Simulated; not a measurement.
Here is the system:

```xyz
4
Lattice="3.4980 0.0000 0.0000 -1.7490 3.0293 0.0000 0.0000 0.0000 4.1813" Properties=species:S:1:pos:R:3 pbc="T T T"
Zn     0.0000     2.0195    -0.2613
Zn     1.7490     1.0098     1.8293
O      0.0000     2.0195     1.8293
O      1.7490     1.0098     3.9199
```

Computed with r2SCAN with spin-orbit coupling, rigid bands (plane waves, PAW). Condition of this run: uniaxial stress along c of 8.8 GPa (compression positive) (the target of the relaxation). Under it the cell is the flat-layered, h-BN-like phase of ZnO (P6₃/mmc), not wurtzite. Geometry: cell and atoms relaxed with PBEsol, then loaded as said.

Q: Predict the hole conductivity mass (n e² τ/σ) at 300 K, by direction if it differs.

A: 2.9 (x), 2.9 (y), 0.54 (z) mₑ.

Q: What conductivity effective mass do dilute electrons have at 300 K?

A: 0.23 (x), 0.23 (y), 0.25 (z) mₑ.

Q: And the band gap?

A: 1.25 eV at this level; semilocal functionals usually fall short of the measured gap.

Rigid bands, one relaxation time for all states, no polarons. Geometry: cell and atoms relaxed with PBEsol.
